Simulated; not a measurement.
Start from NbP in the CsCl type structure (space group Pm-3m, No. 221; a = 3.1099 Å; a hypothetical phase, not in the database extracts checked).

(Cell as relaxed with PBE.)

Levels (PAW): PBE (420 eV, no spin-orbit coupling); PBEsol (420 eV, no SOC).

Each level relaxes its own structure.

| base | PBE | PBEsol |
|---|---|---|
| volume per atom | 15.04 Å³ | 14.60 Å³ |
| lattice parameter a | 3.110 Å | 3.079 Å |
| band gap | zero | zero |

One thing is altered: a hydrostatic pressure of 0.3 GPa.

| quantity | PBE | PBEsol |
|---|---|---|
| band gap | zero | (withheld) |
| volume per atom | 15.02 Å³ | (withheld) |

Q: What does PBEsol give?

A: 
- band gap, PBEsol: zero
- volume per atom, PBEsol: 14.58 Å³

PBE's volume per atom lies 0.44 Å³ above PBEsol's (3.0 %); the two agree on the band gap. Neither level is exact; PBEsol is the comparison here, not a measurement.

Load acts through the strain it causes; cell and atoms are relaxed under it. Stability against distortions was not tested. All final runs are without spin polarisation.
